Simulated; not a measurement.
Amorphous Al32O42

The cell was made by melting and quenching with the CHGNet potential and then relaxed with DFT. O atoms were pushed apart under 1.9 Å during the dynamics, to hinder bonds among them. The hot cell started wider than the set density and was brought back towards it in steps. It is the lowest in DFT energy of 2 quenches. It is a model cell: composition and starting density were chosen by hand, and all elements were melted together. No dispersion term was used. Cycles of charging and discharging annealed it further.

All values below come from PBE, scalar-relativistic without spin-orbit coupling (plane waves to 420 eV, PAW). Geometry, pressure, stress and energy are those of the PBE run. Its sampling: a 2×2×2 Γ-centred mesh; Fermi-Dirac width 0.1 eV; no spin polarisation. The usual formal charges leave 12 electrons over, so the level spacing at the Fermi energy parts defect or band states and needn't be the band gap. At PBE the levels at the filled edge of the gap are localised (band-tail or defect states), and the nearest spread-out levels lie 1.8 eV apart at the zone centre.

| Property | Result |
|---|---|
| Number of atoms in the cell | 74 |
| Density (volume relaxed, without dispersion) | 2.98 g/cm³ |
| Volume per atom | 11.58 Å^3 |
| Pressure on a 2×2×2 Γ-centred mesh | 1.98 GPa |
| Largest force and stress component on that mesh (the relaxation ran on one k-point at (1/4, 1/4, 1/4)) | 0.04 eV/Å and 3.3 GPa |
| Energy relative to corundum + fcc Al (lowest mix at this level among the phases computed, not always the ambient ones) | 21.5 kJ/mol-atom |
| Level spacing at the Fermi energy on a 2×2×2 Γ-centred mesh (PBE) | 1.05 eV |
| Level spacing at the Fermi energy at the zone centre (PBE) | 1.14 eV |

Bonds are counted up to Al-Al 2.66 Å, Al-O 2.24 Å, O-O 1.58 Å. Two cations that share two anions don't count as bonded, nor two that share one unless they lie closer than Al-Al 2.59 Å.

```
Property                                                                                                                                      Result
---------------------------------  -----------------------------------------------------------------------------------------------------------------
Mean coordination of Al by anions  4.00 (1 with 0, 2 with 2, 4 with 3, 14 with 4, 10 with 5, 1 with 6)
Mean coordination of O                                                                                          3.05 (1 with 2, 38 with 3, 3 with 4)
Mean Al-O bond                                                                                                 1.845 Å (spread 0.079 Å, 128 counted)
Mean Al-Al close contact                                                                                         2.530 Å (spread 0.018 Å, 4 counted)
```

Its density started from a set value of 3.15 g/cm³. Cooling (nominally 240 K/ps over its main leg) ran many orders faster than in experiment, which tends to leave more defects and strain. A cell of this size samples the disorder only roughly. The volume was free in the relaxation, at fixed shape. Stress components on the final sampling reach 3.3 GPa. Cycles of charging lowered its energy after that relaxation.
